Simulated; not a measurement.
Input:

```xyz
2
Lattice="0.0000 3.0664 3.1431 3.0664 0.0000 3.1431 3.0664 3.0664 0.0000" Properties=species:S:1:pos:R:3 pbc="T T T"
Hg     0.0000     0.0000     0.0000
Se     1.5332     1.5332     1.5715
```

No spin polarisation.

All numbers come from PBEsol (PAW, spin-orbit coupling left out). k-mesh 9×9×9 (Γ-centred); smearing 0.05 eV (Fermi–Dirac).

Task: Predict the band gap and pressure.

Result: Band gap: zero
Pressure (mean of the normal stresses, compression positive): -1.2 GPa

The mesh was chosen for an insulator and is coarse for the gapless case. With Hg present, leaving out spin-orbit coupling can change the band edges. The cells carry an imposed strain or load. Stability against distortions was not tested. All final runs are without spin polarisation. The cell was made from HgSe in the zinc blende structure (space group F-43m, No. 216) by this change: uniaxial strain ε_zz = +2.50 %. Unstrained zinc blende HgSe is known as a semimetal with an inverted band order, so a zero gap there is not merely the functional's error.
